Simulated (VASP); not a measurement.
## TiS2: stress against strain

TiS2 (1T layered, P-3m1, 20.596 Å³/atom and stress up to 0.18 GPa in the relaxed cell, c along z) under an equal strain ε along x and y, with z held. PBE in VASP (plane waves, PAW), 480 eV, 16×16×8 Γ-centred mesh, Methfessel-Paxton smearing 0.10 eV; ions are relaxed, or left where forces stay under 0.02 eV/Å, within the symmetry of each cell. Against the start cell, which lies near the measured one, the relaxed cell differs by 7.6 % in volume and 7.8 % in c; the values below rest on it. Stress is positive for a compressed cell.

Here s stands for strain and y for stress xx.

```csv
strain (%),stress xx (GPa)
-3.00,?
-1.50,2.78
-1.00,1.89
0.00,0.18
1.50,-1.79
```

Taking a straight line for y over the 4 complete rows: Means: s -0.25000, y 0.765. About the means, the sum of products is -7.9800 and the sum of squares of s is 5.2500; the slope is their ratio. Least squares gives y = 0.385 - 1.5200·s. Residuals (row less fit): 0.115, -0.015, -0.205, 0.105; standard error 0.182 (degrees of freedom: 2). The slope gives the elastic constants C11 + C12 = about 150 GPa.

Task: What does the fit predict for y at s = -3.00, and how far is the calculated value from it?

Result: y = 0.385 - 1.5200 × (-3.0) = 4.945 GPa. The calculation gives 5.33 GPa, 0.385 GPa above the prediction (5.4 % of the range of y in the table). The row lies outside the fitted rows, so this is an extrapolation. From the scatter of the fitted rows alone, a prediction at this place has a standard error of 0.299 GPa, so the miss is 1.3 times that.

A polynomial of degree 2 through the 9 other runs of the series gives 5.46 there. In a metal these values are sensitive to mesh and smearing; energies are taken to zero smearing, stresses follow the free energy. The runs aren't spin-polarised. For TiS2: without a dispersion term in the relaxation, distances and binding between the weakly bound layers, chains or molecules are unreliable, and so is what depends on them. Rows are the converged runs of the series near zero and its far end, less any whose ions stayed unrelaxed beside relaxed ones; series whose fitted rows scatter by over a few per cent of the range, as at a crossing or softening among them, aren't shown in this form. Most that stay on the fit to the last digits aren't either.
